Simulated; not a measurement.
**Unnamed-code run on In2Au3 (P-3m1, 5 atoms in the cell): self-consistent single point**

Method of the run: PBEsol, PAW files made with PBE (plane waves; the unnamed code).

The input file:

Unnamed-code input:
```yaml
# In2Au3
crystal:
  lattice:
    - [4.574008, 0.000000, 0.000000]
    - [-2.287004, 3.961207, 0.000000]
    - [0.000000, 0.000000, 5.688738]
  atoms:
    - { symbol: In, position: [0.666667, 0.333333, 0.321670] }
    - { symbol: In, position: [0.333333, 0.666667, 0.678330] }
    - { symbol: Au, position: [0.666667, 0.333333, 0.806540] }
    - { symbol: Au, position: [0.333333, 0.666667, 0.193460] }
    - { symbol: Au, position: [0.000000, 0.000000, 0.000000] }
basis:
  ecutwfc: 420.0
kpoints:
  mp_grid: { grid: [7, 7, 5] }
hamiltonian:
  xc: pbesol
  pseudopotentials: { paw: { folder: ./paw }, kind: paw }
scf:
  occupations: { method: gaussian, width: 0.136 }
output:
  forces: true
  eigenvalues: true
  stress: true
```

The program printed (abridged):

```
WARN the atoms were moved onto the symmetric positions of the space group found under crystal.symmetry.tolerance 1.0e-5 (fractional …
Pseudopotentials: kind: paw
Pseudopotential: In, paw, valence charge 13
Pseudopotential: Au, paw, valence charge 19
Crystal: 5 atoms, lattice volume = 103.072 Å³
Basis set: ecut = 420 eV, 2041 PW (Γ), exchange–correlation on 64×64×80 points (8 copies of the dense FFT grid, shifted against one another)
Bands: 50, of which v1, the nominal top of the filled ones, is band 42 counted from 1 (41 counted from 0)
Symmetry: 12 space group operations
Space group: P-3m1 (ITA 164), of the structure as read, at distance tolerance 4.7e-5 Å
k-points: 32 of 245
PAW frozen core: In, regenerated for the run's functional, and the local potential with it
PAW frozen core: Au, regenerated for the run's functional, and the local potential with it
Initial density: superposition of atomic densities (chi_scale 0.1, normalization cell, long waves kept (reshape's long-wave potential 0.05 eV rms))
Initial wavefunctions: pseudopotential atomic-orbital guess
Eigensolver: davidson
Functional: x = pbesol(κ = 0.804, μ = 0.12345679012345678), c = pbesol(β = 0.046)
SCF iter   1: F=—  HF=-50086.792125 eV  |F-HF|=—  |Δ(HF+E_count)|=         —  Δρ=1.45e-1  dr2=4.12e1  ethr=3.10e-3  ⟨swp⟩=7.1  Hψ=5931  notcnv=0
all-band conjugate gradients solve this SCF's bands
preconditioner: auto → LDOS
SCF iter   2: F=—  HF=-50081.375121 eV  |F-HF|=—  |Δ(HF+E_count)|=    5.42e0  Δρ=1.01e-1  dr2=1.03e1  ethr=3.10e-3  ⟨swp⟩=4.0  Hψ=4310  notcnv=0  defer=84
SCF iter   3: F=—  HF=-50078.368919 eV  |F-HF|=—  |Δ(HF+E_count)|=    3.01e0  Δρ=1.19e-2  dr2=1.51e-1  ethr=3.10e-3  ⟨swp⟩=3.0  Hψ=3524  notcnv=0  defer=91
SCF iter   4: F=—  HF=-50078.326340 eV  |F-HF|=—  |Δ(HF+E_count)|=   4.26e-2  Δρ=4.08e-3  dr2=2.08e-2  ethr=1.82e-4  ⟨swp⟩=2.0  Hψ=3263  notcnv=0  defer=91
SCF iter   5: F=—  HF=-50078.320767 eV  |F-HF|=—  |Δ(HF+E_count)|=   5.57e-3  Δρ=9.40e-4  dr2=7.18e-4  ethr=2.51e-5  ⟨swp⟩=2.0  Hψ=2542  notcnv=0  defer=91
SCF iter   6: F=—  HF=-50078.320738 eV  |F-HF|=—  |Δ(HF+E_count)|=   2.89e-5  Δρ=2.86e-4  dr2=8.30e-5  ethr=8.64e-7  ⟨swp⟩=2.0  Hψ=2447  notcnv=0  defer=91
SCF iter   7: F=—  HF=-50078.320728 eV  |F-HF|=—  |Δ(HF+E_count)|=   1.01e-5  Δρ=6.48e-5  dr2=3.48e-6  ethr=1.00e-7  ⟨swp⟩=2.0  Hψ=2437  notcnv=0  defer=91
SCF iter   8: F=—  HF=-50078.320728 eV  |F-HF|=—  |Δ(HF+E_count)|=   5.34e-7  Δρ=1.82e-5  dr2=2.65e-7  ethr=4.20e-9  ⟨swp⟩=2.1  Hψ=2035  notcnv=0  defer=91
SCF iter   9: F=-50078.320728 eV  HF=-50078.320728 eV  |F-HF|=7.77e-9  |Δ(HF+E_count)|=   2.10e-8  Δρ=3.70e-6  dr2=1.45e-8  ethr=1.20e-10  ⟨swp⟩=11.2  Hψ=7229  notcnv=0
SCF 1 converged in 9 iterations: F = -50078.320728 eV  dr2 = 1.45e-8
SCF converged after 9 iterations
Free energy (F): -50078.320728 eV
Harris-Foulkes:  -50078.320728 eV  (|F-HF|=7.77e-9)
Internal energy: -50078.306384 eV  (E = F + TS)
E sigma→0 (E₀):  -50078.313556 eV
Entropy (-TS):   -0.014345 eV (-2.869 meV/atom)
Fermi energy:    15.368624 eV
--- Per-component energies (eV) ---
  E_band       = -870.907980
  E_kinetic    = 2172.585690
  E_local      = -8854.448620  (includes V_loc(G=0)·N_el)
  E_nonlocal   = 957.857200
  E_hartree    = 3782.922556
  E_xc         = -927.320456
  E_vxc        = -964.689145  (∫ρ·V_xc dr)
  E_paw        = -37046.055928  (= ΣΔE_a)
  E_vpaw       = -1748.055467  (= ΣTr[D̂ρ^β])
  E_aug_tail   = 0.005074  (compensation charges beyond the density's cutoff)
  E_ewald      = -10165.252289
  E_core_change = 1.400388  (= ΣΔE_core)
  E_smearing   = -0.014345  (= −TS)
  E_closure    = -0.000000  (closes the sum)
  Σ components = -50078.320728   (vs F -50078.320728, Δ=0.00e0)
--- Forces (eV/Å), atoms counted from 1 ---
  atom   1  In     0.00000000     0.00000000     0.02751205
  atom   2  In     0.00000000    -0.00000000    -0.02751205
  atom   3  Au     0.00000000    -0.00000000     0.09930573
  atom   4  Au    -0.00000000     0.00000000    -0.09930573
  atom   5  Au     0.00000000     0.00000000     0.00000000
  max |Σ_I F_I| component: 2.63e-30 eV/Å
--- Stress (GPa, compression-positive) ---
        0.656086       0.000000       0.000000
        0.000000       0.656086       0.000000
        0.000000       0.000000       0.384162
  P = ⅓ Tr σ = 0.5654 GPa (5.654 kbar)
  The stress holds the Pulay correction. Without it, at fixed plane waves, as pw.x and ABINIT print it: P = 0.5281 GPa
--- Band table (eV; the first three rows and the last of 32) ---
  k-point 0: bands = ["-90.9970", "-90.9966", "-90.3641", "-42.3128", "-42.3058", "-42.2913", "-42.2913", "-42.2909", "-42.2909", "-41.6980", "-41.6980", "-41.6165", "0.5631", "0.5943", "0.5943", "0.6555", "0.6555", "0.7135", "0.7671", "0.7671", [...]
  k-point 1: bands = ["-90.9969", "-90.9966", "-90.3641", "-42.3127", "-42.3060", "-42.2913", "-42.2913", "-42.2909", "-42.2909", "-41.6980", "-41.6980", "-41.6165", "0.5812", "0.6003", "0.6003", "0.6537", "0.6537", "0.7306", "0.7707", "0.7707", [...]
  k-point 2: bands = ["-90.9969", "-90.9966", "-90.3641", "-42.3127", "-42.3062", "-42.2913", "-42.2913", "-42.2909", "-42.2909", "-41.6980", "-41.6980", "-41.6165", "0.6106", "0.6106", "0.6111", "0.6506", "0.6506", "0.7578", "0.7772", "0.7772", [...]
  k-point 31: bands = ["-90.9968", "-90.9967", "-90.3641", "-42.3125", "-42.3110", "-42.2926", "-42.2922", "-42.2892", "-42.2879", "-41.6986", "-41.6976", "-41.6146", "0.6274", "0.6496", "0.6566", "0.6894", "0.7020", "0.7256", "0.7321", "0.7353", [...]
```

The run converged in 9 iterations.

The starting cell comes from a database of computed structures (which also holds hypothetical and non-ambient phases and stackings), without a prior relaxation at this level. Its lattice was rescaled by a random factor within 2.5 % of one. Spin-orbit coupling is off. The unnamed code's pressure includes its estimate of the finite-basis (Pulay) stress.
